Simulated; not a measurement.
Starting geometry of a relaxation of a model of amorphous Ti₄Zr₄Hf₄Nb₄Ta₄O₄₄, as a machine-learned potential (CHGNet) left it. It is a model cell: composition and starting density were chosen by hand, and all elements were melted together.

```yaml
crystal:
  lattice:
    - [9.44942, 0.00000, 0.00000]
    - [0.00000, 9.44942, 0.00000]
    - [0.00000, 0.00000, 9.44942]
  atoms:
    - { symbol: Ti, position: [0.07076, 0.98470, 0.56943] }
    - { symbol: Ti, position: [0.71498, 0.11069, 0.65152] }
    - { symbol: Ti, position: [0.51223, 0.33008, 0.06626] }
    - { symbol: Ti, position: [0.02832, 0.28451, 0.70828] }
    - { symbol: Zr, position: [0.44340, 0.98655, 0.48126] }
    - { symbol: Zr, position: [0.27148, 0.65868, 0.48927] }
    - { symbol: Zr, position: [0.33594, 0.55270, 0.85016] }
    - { symbol: Zr, position: [0.71145, 0.02910, 0.98382] }
    - { symbol: Hf, position: [0.15861, 0.65859, 0.14515] }
    - { symbol: Hf, position: [0.98288, 0.64775, 0.71276] }
    - { symbol: Hf, position: [0.33439, 0.18887, 0.79236] }
    - { symbol: Hf, position: [0.22979, 0.31012, 0.42815] }
    - { symbol: Nb, position: [0.68724, 0.45533, 0.81192] }
    - { symbol: Nb, position: [0.08833, 0.90148, 0.92954] }
    - { symbol: Nb, position: [0.80376, 0.83406, 0.34116] }
    - { symbol: Nb, position: [0.48080, 0.79567, 0.16554] }
    - { symbol: Ta, position: [0.56912, 0.37053, 0.43526] }
    - { symbol: Ta, position: [0.94522, 0.48976, 0.35558] }
    - { symbol: Ta, position: [0.13056, 0.29437, 0.08022] }
    - { symbol: Ta, position: [0.64929, 0.76038, 0.66611] }
    - { symbol: O, position: [0.45307, 0.96383, 0.26799] }
    - { symbol: O, position: [0.17595, 0.20317, 0.25481] }
    - { symbol: O, position: [0.05495, 0.69322, 0.92879] }
    - { symbol: O, position: [0.79962, 0.70130, 0.54458] }
    - { symbol: O, position: [0.13990, 0.87307, 0.11786] }
    - { symbol: O, position: [0.34886, 0.68923, 0.02503] }
    - { symbol: O, position: [0.24234, 0.00272, 0.84656] }
    - { symbol: O, position: [0.32944, 0.22740, 0.01442] }
    - { symbol: O, position: [0.01616, 0.86081, 0.70958] }
    - { symbol: O, position: [0.42301, 0.20852, 0.43274] }
    - { symbol: O, position: [0.49047, 0.40360, 0.24278] }
    - { symbol: O, position: [0.04896, 0.22960, 0.90981] }
    - { symbol: O, position: [0.55765, 0.88649, 0.00338] }
    - { symbol: O, position: [0.20367, 0.47435, 0.02778] }
    - { symbol: O, position: [0.37594, 0.46591, 0.49760] }
    - { symbol: O, position: [0.71424, 0.22215, 0.81403] }
    - { symbol: O, position: [0.47295, 0.36830, 0.84811] }
    - { symbol: O, position: [0.75162, 0.45070, 0.36186] }
    - { symbol: O, position: [0.53199, 0.63163, 0.79327] }
    - { symbol: O, position: [0.77660, 0.95347, 0.19270] }
    - { symbol: O, position: [0.68553, 0.21215, 0.48917] }
    - { symbol: O, position: [0.92051, 0.12274, 0.64974] }
    - { symbol: O, position: [0.97062, 0.38917, 0.17715] }
    - { symbol: O, position: [0.78043, 0.65128, 0.80345] }
    - { symbol: O, position: [0.24163, 0.89881, 0.50947] }
    - { symbol: O, position: [0.62393, 0.45792, 0.61081] }
    - { symbol: O, position: [0.94310, 0.68036, 0.25890] }
    - { symbol: O, position: [0.17140, 0.49915, 0.31288] }
    - { symbol: O, position: [0.18706, 0.16040, 0.60182] }
    - { symbol: O, position: [0.48750, 0.09416, 0.67788] }
    - { symbol: O, position: [0.69961, 0.93138, 0.76488] }
    - { symbol: O, position: [0.21569, 0.37030, 0.74627] }
    - { symbol: O, position: [0.05011, 0.61833, 0.51126] }
    - { symbol: O, position: [0.66972, 0.93230, 0.49493] }
    - { symbol: O, position: [0.66364, 0.45908, 0.00835] }
    - { symbol: O, position: [0.02093, 0.34941, 0.49578] }
    - { symbol: O, position: [0.90616, 0.43300, 0.74991] }
    - { symbol: O, position: [0.91808, 0.99308, 0.95651] }
    - { symbol: O, position: [0.62379, 0.18492, 0.09533] }
    - { symbol: O, position: [0.96339, 0.93903, 0.42011] }
    - { symbol: O, position: [0.47093, 0.76397, 0.55987] }
    - { symbol: O, position: [0.22016, 0.65456, 0.70817] }
    - { symbol: O, position: [0.31414, 0.72089, 0.28419] }
    - { symbol: O, position: [0.63464, 0.71758, 0.26423] }
```

Calculation: PBE, scalar-relativistic without spin-orbit coupling (plane waves to 420 eV, PAW). Sampling: the zone centre alone; Fermi-Dirac width 0.02 eV; no spin polarisation. The cell may change its volume and shape.

Cut-offs for bonds: Ti-Ti 3.12 Å, Ti-Zr 3.27 Å, Ti-Hf 3.23 Å, Ti-Nb 3.12 Å, Ti-Ta 3.12 Å, Ti-O 2.49 Å, Zr-Zr 3.41 Å, Zr-Hf 3.38 Å, Zr-Nb 3.27 Å, Zr-Ta 3.27 Å, Zr-O 2.65 Å, Hf-Hf 3.34 Å, Hf-Nb 3.23 Å, Hf-Ta 3.23 Å, Hf-O 2.65 Å, Nb-Nb 3.12 Å, Nb-Ta 3.12 Å, Nb-O 2.53 Å, Ta-Ta 3.12 Å, Ta-O 2.60 Å, O-O 1.58 Å. Two cations that share two anions don't count as bonded, nor two that share one unless they lie closer than Ti-Ti 3.04 Å, Ti-Zr 3.18 Å, Ti-Hf 3.15 Å, Ti-Nb 3.04 Å, Ti-Ta 3.04 Å, Zr-Zr 3.32 Å, Zr-Hf 3.28 Å, Zr-Nb 3.18 Å, Zr-Ta 3.18 Å, Hf-Hf 3.25 Å, Hf-Nb 3.15 Å, Hf-Ta 3.15 Å, Nb-Nb 3.04 Å, Nb-Ta 3.04 Å, Ta-Ta 3.04 Å.

Task: What does the relaxation do?

Result: The energy falls by 21 meV/atom in 27 steps, and the largest force component goes from 0.73 to 0.029 eV/Å. The run converged. The volume changes by +0.9 %, to 851.2 Å³ (the energy change holds a step of up to some meV/atom where a fresh plane-wave basis is taken at the new cell). Stress components of up to 0.1 GPa stay. Mean coordination at one set of cut-offs (metal atoms count anions alone where O, N, F or Cl are present): Ti 5.50 to 5.50, Zr 6.25 to 5.75, Hf 6.50 to 6.50, Nb 5.75 to 5.75, Ta 5.75 to 6.00, O 2.70 to 2.68.

Task: Which 12 atoms move most, and how (Å, apart from the cell's own change and a common shift)?

Result: 
```tsv
atom	dx	dy	dz
O36	0.19	0.46	-0.38
O34	-0.47	0.18	-0.32
O48	-0.12	-0.30	-0.48
O59	-0.07	-0.21	-0.52
O43	-0.39	-0.30	-0.07
O33	0.09	-0.44	0.18
Zr8	0.05	-0.39	0.28
O25	0.44	-0.01	-0.10
O26	0.10	-0.39	0.18
O28	-0.07	0.39	-0.08
O58	0.16	0.13	0.32
O31	0.15	-0.33	-0.07
```
